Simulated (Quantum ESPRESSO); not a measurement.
## Quantum ESPRESSO run on Lu (P6_3/mmc, 4 atoms in the cell): self-consistent single point

Computed with LDA (PZ), PSlibrary ultrasoft (LDA) pseudopotentials (plane waves; Quantum ESPRESSO).

Input:

```fortran
&CONTROL
   calculation = 'scf'
   prefix = 'scf'
   outdir = './tmp/'
   pseudo_dir = './'
   tprnfor = .true.
   tstress = .true.
/
&SYSTEM
   ibrav = 4
   celldm(1) = 6.62587087
   celldm(3) = 3.2175073815
   nat = 4
   ntyp = 1
   ecutwfc = 50
   ecutrho = 400
   occupations = 'smearing'
   smearing = 'cold'
   degauss = 0.0036749
/
&ELECTRONS
   conv_thr = 1.0e-11
   mixing_beta = 0.3
/
ATOMIC_SPECIES
Lu   174.9668  Lu.pz-spdn-rrkjus_psl.1.0.0.UPF
ATOMIC_POSITIONS {crystal}
Lu    0.00000000    0.00000000    0.00000000
Lu    0.00000000    0.00000000    0.50000000
Lu    0.33333333    0.66666667    0.25000000
Lu    0.66666667    0.33333333    0.75000000
K_POINTS {automatic}
7 7 2  0 0 0
```

Log, with long lists cut:

```
     file Lu.pz-spdn-rrkjus_psl.1.0.0.UPF: wavefunction(s)  5P renormalized
     G-vector sticks info
     --------------------
     sticks:   dense  smooth     PW     G-vecs:    dense   smooth      PW
     Sum        1213     595    169               109407    38645    6039

     bravais-lattice index     =            4
     lattice parameter (alat)  =       6.6259  a.u.
     unit-cell volume          =     810.5487 (a.u.)^3
     number of atoms/cell      =            4
     number of atomic types    =            1
     number of electrons       =        44.00
     number of Kohn-Sham states=           26
     kinetic-energy cutoff     =      50.0000  Ry
     charge density cutoff     =     400.0000  Ry
     scf convergence threshold =      1.0E-11
     mixing beta               =       0.3000
     number of iterations used =            8  plain     mixing
     Exchange-correlation= LDA
                           (   1   1   0   0   0   0   0)

     crystal axes: (cart. coord. in units of alat)
               a(1) = (   1.000000   0.000000   0.000000 )
               a(2) = (  -0.500000   0.866025   0.000000 )
               a(3) = (   0.000000   0.000000   3.217507 )

     reciprocal axes: (cart. coord. in units 2 pi/alat)
               b(1) = (  1.000000  0.577350 -0.000000 )
               b(2) = (  0.000000  1.154701  0.000000 )
               b(3) = (  0.000000 -0.000000  0.310800 )

     ./Lu.pz-spdn-rrkjus_psl.1.0.0.UPF
     Pseudo is Ultrasoft + core correction, Zval = 11.0
     Using radial grid of 1271 points,  6 beta functions with:
     Q(r) pseudized with 0 coefficients

     atomic species   valence    mass     pseudopotential
     Lu               11.00   174.96680     Lu( 1.00)

     24 Sym. Ops., with inversion, found (12 have fractional translation)

   Cartesian axes

     site n.     atom                  positions (alat units)
         1        Lu     tau(   1) = (   0.0000000   0.0000000   0.0000000  )
         2        Lu     tau(   2) = (   0.0000000   0.0000000   1.6087537  )
         3        Lu     tau(   3) = (  -0.0000000   0.5773503   0.8043768  )
         4        Lu     tau(   4) = (   0.5000000   0.2886751   2.4131305  )

     number of k points=    16  Marzari-Vanderbilt smearing, width (Ry)=  0.0037
                       cart. coord. in units 2pi/alat
        k(    1) = (   0.0000000   0.0000000   0.0000000), wk =   0.0204082
        k(    2) = (   0.0000000   0.0000000  -0.1553998), wk =   0.0204082
        k(    3) = (   0.0000000   0.1649572   0.0000000), wk =   0.1224490
   [... 13 lines left out ...]

     Dense  grid:   109407 G-vectors     FFT dimensions: (  45,  45, 144)

     Smooth grid:    38645 G-vectors     FFT dimensions: (  30,  30,  96)

     Initial potential from superposition of free atoms

     starting charge      43.9437, renormalised to      44.0000

     Self-consistent Calculation

     iteration #  1     ecut=    50.00 Ry     beta= 0.30
     Davidson diagonalization with overlap
     ethr =  1.00E-02,  avg # of iterations =  2.0

     Threshold (ethr) on eigenvalues was too large:
     Diagonalizing with lowered threshold

     Davidson diagonalization with overlap
     ethr =  7.83E-05,  avg # of iterations =  2.8

     total energy              =    -499.56780040 Ry
     estimated scf accuracy    <       0.04363774 Ry

     iteration #  2     ecut=    50.00 Ry     beta= 0.30
     Davidson diagonalization with overlap
     ethr =  9.92E-05,  avg # of iterations =  1.0

     total energy              =    -499.56043423 Ry
     estimated scf accuracy    <       0.01569138 Ry

     iteration #  3     ecut=    50.00 Ry     beta= 0.30
     Davidson diagonalization with overlap
     ethr =  3.57E-05,  avg # of iterations =  2.0

     total energy              =    -499.56294961 Ry
     estimated scf accuracy    <       0.00061179 Ry

   [... 9 blocks of this kind left out ...]

     iteration # 13     ecut=    50.00 Ry     beta= 0.30
     Davidson diagonalization with overlap
     ethr =  1.51E-13,  avg # of iterations =  2.9

     total energy              =    -499.56292437 Ry
     estimated scf accuracy    <          1.4E-10 Ry

     iteration # 14     ecut=    50.00 Ry     beta= 0.30
     Davidson diagonalization with overlap
     ethr =  1.51E-13,  avg # of iterations =  3.8

     End of self-consistent calculation

          k = 0.0000 0.0000 0.0000 (  4853 PWs)   bands (ev):

   -46.5621 -46.5539 -46.5391 -46.5308 -17.4804 -17.2685 -17.2326 -17.0911
   -17.0911 -17.0589 -17.0589 -17.0561 -17.0561 -17.0238 -17.0238 -17.0092
     3.6091   5.1589   5.1721   7.0889  10.0231  10.5259  10.5913  11.5449
    11.5457  11.6113

          k = 0.0000 0.0000-0.1554 (  4872 PWs)   bands (ev):

   -46.5587 -46.5587 -46.5342 -46.5342 -17.4147 -17.4147 -17.0812 -17.0812
   -17.0812 -17.0812 -17.0807 -17.0807 -17.0337 -17.0337 -17.0337 -17.0337
     4.0335   4.0335   6.4940   6.4940  10.0447  10.0447  11.4013  11.4014
    11.6740  11.6743

   [... 14 blocks of this kind left out ...]

     the Fermi energy is     9.6394 ev

!    total energy              =    -499.56292437 Ry
     estimated scf accuracy    <          4.2E-13 Ry
     smearing contrib. (-TS)   =      -0.00011078 Ry
     internal energy E=F+TS    =    -499.56281359 Ry

     The total energy is F=E-TS. E is the sum of the following terms:
     one-electron contribution =     -95.78176111 Ry
     hartree contribution      =      57.10376827 Ry
     xc contribution           =    -222.89669276 Ry
     ewald contribution        =    -237.98812799 Ry

     convergence has been achieved in  14 iterations

     Forces acting on atoms (cartesian axes, Ry/au):

     atom    1 type  1   force =     0.00000000    0.00000000    0.00000000
   [... zero for the other atoms too ...]

     Total force =     0.000000     Total SCF correction =     0.000000

          total   stress  (Ry/bohr**3)                   (kbar)     P=      -63.38
  -0.00042571  -0.00000000   0.00000000          -62.62       -0.00        0.00
  -0.00000000  -0.00042571   0.00000000           -0.00      -62.62        0.00
   0.00000000   0.00000000  -0.00044109            0.00        0.00      -64.89

   JOB DONE.
```

The run converged in 14 iterations.

The starting cell was generated: these elements placed on a structure prototype, without a prior relaxation; it need not be a known phase or ordering of this composition. Its lattice was rescaled by a random factor within 2.5 % of one. With a pressure of about -6 GPa the cell is away from its equilibrium volume at this level.

Cost on one core of a shared machine: roughly 50 s.
